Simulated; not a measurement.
Start of a relaxation of Ti(Si,Ge)2 alloy cell Ti2GeSi3 (TiSi2 (C54) type start), prepared with a machine-learned potential:

```yaml
crystal:
  lattice:
    - [-4.88858, 4.14598, -4.35513]
    - [4.88869, 4.15099, 4.35991]
    - [4.89109, 4.14613, -4.35784]
  atoms:
    - { symbol: Ti, position: [0.74798, 0.99536, 0.25236] }
    - { symbol: Ti, position: [0.99611, 0.50233, 0.50317] }
    - { symbol: Ti, position: [0.24920, 0.99579, 0.74882] }
    - { symbol: Ti, position: [0.49839, 0.50132, 0.99871] }
    - { symbol: Ti, position: [0.87362, 0.49664, 0.12603] }
    - { symbol: Ti, position: [0.12816, 0.00072, 0.37499] }
    - { symbol: Ti, position: [0.37615, 0.49712, 0.62441] }
    - { symbol: Ti, position: [0.62503, 0.00489, 0.86978] }
    - { symbol: Ge, position: [0.09616, 0.34829, 0.25762] }
    - { symbol: Si, position: [0.33920, 0.83370, 0.49326] }
    - { symbol: Si, position: [0.59844, 0.35027, 0.75083] }
    - { symbol: Si, position: [0.82953, 0.82717, 0.99573] }
    - { symbol: Si, position: [0.43662, 0.67078, 0.24389] }
    - { symbol: Si, position: [0.65110, 0.16217, 0.50056] }
    - { symbol: Si, position: [0.92201, 0.66668, 0.74926] }
    - { symbol: Ge, position: [0.14849, 0.15406, 0.99874] }
    - { symbol: Si, position: [0.77263, 0.64623, 0.37334] }
    - { symbol: Si, position: [0.04091, 0.17124, 0.63904] }
    - { symbol: Si, position: [0.27772, 0.65183, 0.86676] }
    - { symbol: Si, position: [0.54622, 0.17225, 0.12682] }
    - { symbol: Si, position: [0.45514, 0.33106, 0.37670] }
    - { symbol: Ge, position: [0.72485, 0.84918, 0.62321] }
    - { symbol: Si, position: [0.94169, 0.33152, 0.88121] }
    - { symbol: Ge, position: [0.22466, 0.83936, 0.12475] }
```

Calculation: PBE (plane waves to 420 eV, PAW). No spin–orbit coupling; the runs are not spin-polarised. Its k-point mesh 5×5×5, Fermi–Dirac width 0.05 eV.

Held fixed: nothing of the cell; free forces relaxed under 0.03 eV/Å.

Question: What does it relax into, and how much energy is released?

Answer: The energy falls by 0.328 eV, and the end has space group P1.

```yaml
crystal:
  lattice:
    - [-4.87056, 4.18676, -4.32031]
    - [4.86916, 4.18329, 4.31865]
    - [4.86635, 4.18512, -4.31717]
  atoms:
    - { symbol: Ti, position: [0.74647, 0.99889, 0.24810] }
    - { symbol: Ti, position: [0.99834, 0.49851, 0.50434] }
    - { symbol: Ti, position: [0.24968, 0.99921, 0.74656] }
    - { symbol: Ti, position: [0.50208, 0.50037, 0.00089] }
    - { symbol: Ti, position: [0.87084, 0.49863, 0.12445] }
    - { symbol: Ti, position: [0.12714, 0.99863, 0.37832] }
    - { symbol: Ti, position: [0.37548, 0.50115, 0.62202] }
    - { symbol: Ti, position: [0.62732, 0.00209, 0.87517] }
    - { symbol: Ge, position: [0.08390, 0.33608, 0.25501] }
    - { symbol: Si, position: [0.33881, 0.83764, 0.49712] }
    - { symbol: Si, position: [0.59103, 0.34071, 0.74833] }
    - { symbol: Si, position: [0.83372, 0.83277, 0.99943] }
    - { symbol: Si, position: [0.42392, 0.66522, 0.24906] }
    - { symbol: Si, position: [0.65623, 0.16685, 0.50177] }
    - { symbol: Si, position: [0.91801, 0.66244, 0.74992] }
    - { symbol: Ge, position: [0.16311, 0.16580, 0.99913] }
    - { symbol: Si, position: [0.78476, 0.65927, 0.37354] }
    - { symbol: Si, position: [0.03983, 0.16513, 0.63402] }
    - { symbol: Si, position: [0.28788, 0.66240, 0.86781] }
    - { symbol: Si, position: [0.54068, 0.16681, 0.12496] }
    - { symbol: Si, position: [0.45942, 0.33591, 0.37535] }
    - { symbol: Ge, position: [0.71219, 0.83772, 0.62361] }
    - { symbol: Si, position: [0.95613, 0.33802, 0.87620] }
    - { symbol: Ge, position: [0.21303, 0.82974, 0.12488] }
```
